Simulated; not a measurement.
monolayer 1H WS2 under biaxial strain, atoms relaxed at each strain; no spin-orbit coupling. The unstrained cell has an area of 8.798 Å². With ΔE the energy over the unstrained sheet and ε the strain as a fraction, ΔE/ε² = A·(C11 + C12) + c·ε for a hexagonal sheet at rest.

The numbers are results of PBE (plane waves to 420 eV, PAW), not measurements.

```json
[
 {"run": "-4 %", "strain (%)": "-4", "ΔE/ε² (eV a cell)": "105.3"},
 {"run": "-2 %", "strain (%)": "-2", "ΔE/ε² (eV a cell)": "100.9"},
 {"run": "+2 %", "strain (%)": "2", "ΔE/ε² (eV a cell)": "93.1"},
 {"run": "+4 %", "strain (%)": "4", "ΔE/ε² (eV a cell)": "?"},
 {"run": "+6 %", "strain (%)": "6", "ΔE/ε² (eV a cell)": "86.3"}
]
```

Fit a straight line y = a·x + b by least squares to the 4 complete rows (x: strain (%); y: ΔE/ε² (eV a cell)).

the means are x̄ = 0.50 and ȳ = 96.400; Σ(x − x̄)² = 59.000 and Σ(x − x̄)(y − ȳ) = -111.80, so a = -1.895 and b = ȳ − a·x̄ = 97.35. The largest residual is 0.46. The intercept gives the biaxial modulus C11 + C12 = b/A = 177 N/m (1 eV/Å² = 16.02 N/m); the slope is the softening under tension.

What does the line predict for the withheld row, +4 %, and what did the calculation give?

the line gives 89.8; the calculation gave 89.6, a miss of -0.2, of the size of the fitted rows' scatter and rounding.
